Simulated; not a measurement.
# A computed series for CsSnI3: pressure series

Start from CsSnI₃ in the cubic perovskite structure (space group Pm-3m, No. 221; a = 6.271 Å).

Cell and atoms are relaxed at each pressure.

The values are results of Kohn–Sham DFT with the PBE functional, run with PAW and 420 eV plane waves, spin-orbit coupling left out, not measurements.

Computed cases, in order: pressure −2 GPa; pressure −1 GPa; 0 GPa (base); pressure 0.3 GPa; pressure 0.7 GPa; pressure 1.5 GPa; pressure 3 GPa; pressure 5 GPa; pressure 7.5 GPa; pressure 10 GPa.

### Question
Between which two neighbouring cases does the band gap open or close?

### Answer
Between pressure 1.5 GPa (0.12 eV) and pressure 3 GPa (zero). The whole series: pressure −2 GPa: 1.15 eV; pressure −1 GPa: 0.78 eV; 0 GPa (base): 0.45 eV; pressure 0.3 GPa: 0.40 eV; pressure 0.7 GPa: 0.30 eV; pressure 1.5 GPa: 0.12 eV; pressure 3 GPa: zero; pressure 5 GPa: zero; pressure 7.5 GPa: zero; pressure 10 GPa: zero.

The mesh was chosen for an insulator and is coarse for the gapless case. Spin-orbit coupling, missing from the scalar runs, can matter with I. Load acts through the strain it causes; cell and atoms are relaxed under it. No phonon test of stability was made. No other phases were tried under pressure. The final runs are not spin-polarised. Many cubic perovskites are stable only at high temperature; tilts and polar distortions were not tested. The zero or small gap of CsSnI3 under pressure 0.7 GPa, CsSnI3 under pressure 1.5 GPa, CsSnI3 under pressure 3 GPa and CsSnI3 under pressure 5 GPa can change with the level of theory.
